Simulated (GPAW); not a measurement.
## Input and output of a self-consistent single point for Fe (Im-3m, 1 atom in the cell) (GPAW)

Method of the run: PBE, GPAW PAW datasets PBE (gpaw-data 1.0.1) (plane waves; GPAW).

Input:

```python
from ase import Atoms
from ase.units import GPa
from gpaw import GPAW, PW

atoms = Atoms(['Fe'],
              cell=[[-1.430695, 1.430695, 1.430695],
                    [1.430695, -1.430695, 1.430695],
                    [1.430695, 1.430695, -1.430695]],
              scaled_positions=[[0.000000, 0.000000, 0.000000]],
              pbc=True)

atoms.set_initial_magnetic_moments([2.5])

calc = GPAW(spinpol=True,
            mode=PW(800),
            xc='PBE',
            kpts={'size': (8, 8, 8), 'gamma': True},
            occupations={'name': 'methfessel-paxton', 'width': 0.1, 'order': 0},
            nbands=-5,
            symmetry={'symmorphic': False, 'tolerance': 0.0005},
            maxiter=120)

atoms.calc = calc

energy = atoms.get_potential_energy()
print('Energy (eV):', round(energy, 6))
forces = atoms.get_forces()
print('Forces (eV/Ang):')
print(forces.round(5))
stress = atoms.get_stress()
print('Stress (GPa, Voigt):', (stress / GPa).round(4))
```

Output, abridged:

```
Input parameters:
  kpts: {gamma: True,
         size: (8, 8, 8)}
  maxiter: 120
  mode: {ecut: 800.0,
         name: pw}
  nbands: -5
  occupations: {name: methfessel-paxton,
                order: 0,
                width: 0.1}
  spinpol: True
  symmetry: {symmorphic: False,
             tolerance: 0.0005}
  xc: PBE

species:
  Fe:
    name: Iron
    Z: 26.0
    valence: 8
    core: 18
    charge: 0.0
    file: Fe.PBE.gz

    # Using partial waves for Fe as LCAO basis

Reference energy: -34619.454600  # eV

Spin-polarized calculation.
Initial magnetic moment: 2.500000

Convergence criteria:
 Maximum [total energy] change in last 3 cyles: 0.0005 eV / valence electron
 Maximum integral of absolute [dens]ity change: 0.0001 electrons / valence electron
 Maximum integral of absolute [eigenst]ate change: 4e-08 eV^2 / valence electron
 Maximum number of scf [iter]ations: 120

Symmetries present (total): 48
Symmetries with fractional translations: 0
512 k-points: 8 x 8 x 8 Monkhorst-Pack grid + [1/16,1/16,1/16]
29 k-points in the irreducible part of the Brillouin zone
       k-points in crystal coordinates                weights
   0:     0.00000000    0.00000000    0.00000000          1/512
   1:     0.12500000    0.00000000    0.00000000         12/512
   2:     0.12500000    0.12500000   -0.12500000          6/512
   [... 7 lines left out ...]
          ...
  28:     0.50000000    0.50000000    0.50000000          1/512

Wave functions: Plane wave expansion
  Cutoff energy: 800.000 eV
  Number of coefficients (min, max): 586, 622
  Pulay-stress correction: 0.000000 eV/Ang^3 (de/decut=0.000000)

Occupation numbers: Methfessel-Paxton:
  width: 0.1000  # eV
  order: 0

Eigensolver

Densities:
  Coarse grid: 18*18*18 grid
  Fine grid: 36*36*36 grid
  Total Charge: 0.000000

Density mixing:
  Method: difference
  Backend: pulay
  Linear mixing parameter: 0.05
  old densities: 5
  Damping of long wavelength oscillations: 50

Hamiltonian:
  XC and Coulomb potentials evaluated on a 36*36*36 grid
  External potential:
    NoExternalPotential

XC parameters: PBE with 2 nearest neighbor stencil

Number of atoms: 1
Number of atomic orbitals: 9
Number of bands in calculation: 10
Number of valence electrons: 8
Bands to converge: occupied

Density initialized from atomic densities
  9 bands from LCAO basis set
  1 band from random numbers

Atomic positions and initial magnetic moments

Positions:
   0 Fe     0.000000    0.000000    0.000000    ( 0.0000,  0.0000,  2.5000)

Unit cell:
           periodic     x           y           z      points  spacing
  1. axis:    yes   -1.430695    1.430695    1.430695    18     0.1124
  2. axis:    yes    1.430695   -1.430695    1.430695    18     0.1124
  3. axis:    yes    1.430695    1.430695   -1.430695    18     0.1124

  Lengths:   2.478036   2.478036   2.478036
  Angles:  109.471221 109.471221 109.471221

Effective grid spacing dv^(1/3) = 0.1262

     iter     time        total  log10-change:  magmom
                         energy   eigst   dens
iter:   1 --:--:--    -8.941190                   +2.5044
iter:   2 --:--:--    -9.000310   -1.37  -1.49    +2.3963
iter:   3 --:--:--    -9.009828   -1.95  -1.51    +2.3237
iter:   4 --:--:--    -9.032262   -2.30  -1.83    +2.3343
iter:   5 --:--:--    -9.079810   -2.16  -1.52    +2.3353
iter:   6 --:--:--    -9.037713   -2.49  -1.72    +2.3264
iter:   7 --:--:--    -9.037030   -3.51  -2.46    +2.3317
iter:   8 --:--:--    -9.037406c  -3.93  -2.89    +2.3625
iter:   9 --:--:--    -9.038011c  -3.95  -2.81    +2.3483
iter:  10 --:--:--    -9.037609c  -4.36  -2.72    +2.3464
iter:  11 --:--:--    -9.037625c  -6.07  -3.37    +2.3481
iter:  12 --:--:--    -9.037637c  -6.50  -3.51    +2.3492
iter:  13 --:--:--    -9.037634c  -7.02  -3.50    +2.3493
iter:  14 --:--:--    -9.037635c  -7.41c -3.60    +2.3493
iter:  15 --:--:--    -9.037635c  -8.33c -3.53    +2.3493
iter:  16 --:--:--    -9.037637c  -7.14  -3.55    +2.3493
iter:  17 --:--:--    -9.037623c  -6.04  -3.47    +2.3493
iter:  18 --:--:--    -9.037622c  -7.26  -3.86    +2.3493
iter:  19 --:--:--    -9.037621c  -7.98c -3.88    +2.3493
iter:  20 --:--:--    -9.037619c  -7.00  -3.90    +2.3492
iter:  21 --:--:--    -9.037619c  -7.77c -3.95    +2.3491
iter:  22 --:--:--    -9.037619c  -7.06  -4.26c   +2.3491
iter:  23 --:--:--    -9.037619c  -7.83c -4.20c   +2.3491

Converged after 23 iterations.

Dipole moment: (0.000000, -0.000000, -0.000000) |e|*Ang

Total magnetic moment: (0.000000, 0.000000, 2.349134)
Local magnetic moments:
   0 Fe ( 0.000000,  0.000000,  2.394105)

Energy contributions relative to reference atoms: (reference = -34619.454600)

Kinetic:         +7.516445
Potential:       -6.300010
External:        +0.000000
XC:             -10.339670
Entropy (-ST):   -0.003733
Local:           +0.087482
SIC:             +0.000000
--------------------------
Free energy:     -9.039485
Extrapolated:    -9.037619

Spin contamination: 0.066991 electrons
Showing only first 2 kpts
                      Up                     Down
 Kpt  Band  Eigenvalues  Occupancy  Eigenvalues  Occupancy
  0     2      7.39695    1.00000      9.52465    0.99127
  0     3      7.39695    1.00000      9.52465    0.99127
  0     4      8.60786    1.00000     11.45341    0.00000
  0     5      8.60786    1.00000     11.45341    0.00000

  1     2      7.36975    1.00000      9.46598    0.99933
  1     3      7.72285    1.00000      9.88430    0.00337
  1     4      8.47387    1.00000     11.26376    0.00000
  1     5      8.62206    1.00000     11.47040    0.00000

Fermi level: 9.69273

No gap
No difference between direct/indirect transitions
Energy (eV): -9.037619

Forces in eV/Ang:
  0 Fe    0.00000    0.00000    0.00000

Stress tensor:
     0.008442    -0.000000     0.000000
    -0.000000     0.008442     0.000000
     0.000000     0.000000     0.008442
Stress (GPa, Voigt): [ 1.3526  1.3526  1.3526  0.      0.     -0.    ]
```

The run converged in 23 iterations. That is convergence of the SCF cycle only: the 8 × 8 × 8 mesh is coarse for a magnetic metal with one atom in the cell, so the moment and the stress are not converged with k-points. GPAW prints stress with tension positive.

The starting cell has typed, rounded lattice constants, without a prior relaxation at this level. Its lattice was rescaled by up to half a per cent. With one magnetic atom in the cell only a parallel order is possible.
